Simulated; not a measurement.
Input for Ag 3C with extrinsic stacking, 10 layers:

Input:
```yaml
crystal:
  lattice:
    - [2.933312154, 0.000000029, -0.000000021]
    - [-1.466656102, 2.540322828, 0.00000001]
    - [-0.000000168, 0.0, 23.950393651]
  atoms:
    - { symbol: Ag, position: [0.0, 0.0, 0.0] }
    - { symbol: Ag, position: [0.3333333, 0.6666667, 0.1] }
    - { symbol: Ag, position: [0.6666667, 1.3333333, 0.2] }
    - { symbol: Ag, position: [0.0, 0.0, 0.3] }
    - { symbol: Ag, position: [0.3333333, 0.6666667, 0.4] }
    - { symbol: Ag, position: [0.6666667, 1.3333333, 0.5] }
    - { symbol: Ag, position: [0.0, 0.0, 0.6] }
    - { symbol: Ag, position: [0.3333333, 0.6666667, 0.7] }
    - { symbol: Ag, position: [0.6666667, 1.3333333, 0.8] }
    - { symbol: Ag, position: [0.3333333, 0.6666667, 0.9] }
basis:
  ecutwfc: 420
  ecutrho_ratio: 4
  xc_grid: 2
kpoints:
  mp_grid: { grid: [27, 27, 5] }
hamiltonian:
  xc: pbe
  dispersion: none
  pseudopotentials: { kind: paw }
scf:
  n_extra_bands: 29
  occupations: { method: fermi_dirac, width: 0.1 }
output:
  forces: true
  stress: true
relax:
  f_tol: 0.01
  max_steps: 60
  cell: { fix: [a, b, gamma], stress_tol: 0.03 }
```

Level of theory: PBE (plane waves to 420 eV, PAW). No spin–orbit coupling. Its k-point mesh 27×27×5, Fermi–Dirac width 0.1 eV.

Question: What does the end of the output print (band table and long remarks left out, numbers rounded to eight decimals)?

Answer: 
```
SCF converged after 5 iterations
Free energy (F): -75905.571247 eV
Harris-Foulkes:  -75905.571247 eV  (|F-HF|=0.00e0)
Internal energy: -75905.477008 eV  (E = F + TS)
E sigma→0 (E₀):  -75905.524128 eV
Entropy (-TS):   -0.094239 eV (-9.424 meV/atom)
Fermi energy:    16.374673 eV
--- Per-component energies (eV) ---
  E_band       = -2509.405350
  E_kinetic    = 5269.792679
  E_local      = -22653.693650  (includes V_loc(G=0)·N_el)
  E_nonlocal   = 800.471439
  E_hartree    = 10268.132080
  E_xc         = -1847.193488
  E_vxc        = -2346.918172  (∫ρ·V_xc dr)
  E_paw        = -39020.220541  (= ΣΔE_a)
  E_vpaw       = -4115.325251  (= ΣTr[D̂ρ^β])
  E_aug_tail   = 0.003276  (compensation charges beyond the density's cutoff)
  E_ewald      = -28722.768803
  E_smearing   = -0.094239  (= −TS)
  E_closure    = 0.000000  (closes the sum)
  Σ components = -75905.571247   (vs F -75905.571247, Δ=0.00e0)
--- Forces (eV/Å), atoms counted from 1 ---
  atom   1  Ag    0.00000000    0.00000000    -0.00026631
  atom   2  Ag     0.00000000     0.00000000     0.00010280
  atom   3  Ag    0.00000000    0.00000000    -0.00032215
  atom   4  Ag    0.00000000    0.00000000    -0.00026592
  atom   5  Ag    0.00000000    0.00000000     0.00000000
  atom   6  Ag     0.00000000     0.00000000     0.00026592
  atom   7  Ag     0.00000000     0.00000000     0.00032215
  atom   8  Ag    0.00000000    0.00000000    -0.00010280
  atom   9  Ag     0.00000000     0.00000000     0.00026631
  atom  10  Ag     0.00000000     0.00000000     0.00000000
  max |Σ_I F_I| component: 1.16e-18 eV/Å
--- Stress (GPa, compression-positive) ---
       -0.004447       0.000000       0.000000
        0.000000      -0.004447       0.000000
        0.000000       0.000000       0.001864
  P = ⅓ Tr σ = -0.0023 GPa (-0.023 kbar)
--- Relaxed structure (3 steps of the walk, 3 accepted, 1 SCFs on fresh bases) ---
  F+E_penalty+E_count = -75905.57124701 eV   max|allowed force component| = 3.222e-4 eV/Å   (the final SCF, on the basis selected at the relaxed cell)
  cell:  # Å, volume = 178.5274 Å³
    - [2.93331215, 2.89337568e-8, 0.0]
    - [-1.46665610, 2.54032283, 0.0]
    - [1.73272043e-9, 2.35781096e-9, 23.95839556]
  atoms:
    - { symbol: Ag, position: [0.0, 0.0, 0.00013176] }
    - { symbol: Ag, position: [0.33333333, 0.66666667, 0.10026079] }
    - { symbol: Ag, position: [0.66666667, 1.33333333, 0.20017870] }
    - { symbol: Ag, position: [0.0, 0.0, 0.30009435] }
    - { symbol: Ag, position: [0.33333333, 0.66666667, 0.40000000] }
    - { symbol: Ag, position: [0.66666667, 1.33333333, 0.49990565] }
    - { symbol: Ag, position: [0.0, 0.0, 0.59982130] }
    - { symbol: Ag, position: [0.33333333, 0.66666667, 0.69973921] }
    - { symbol: Ag, position: [0.66666667, 1.33333333, 0.79986824] }
    - { symbol: Ag, position: [0.33333333, 0.66666667, 0.90000000] }
```

Cost: roughly 17 core-minutes.
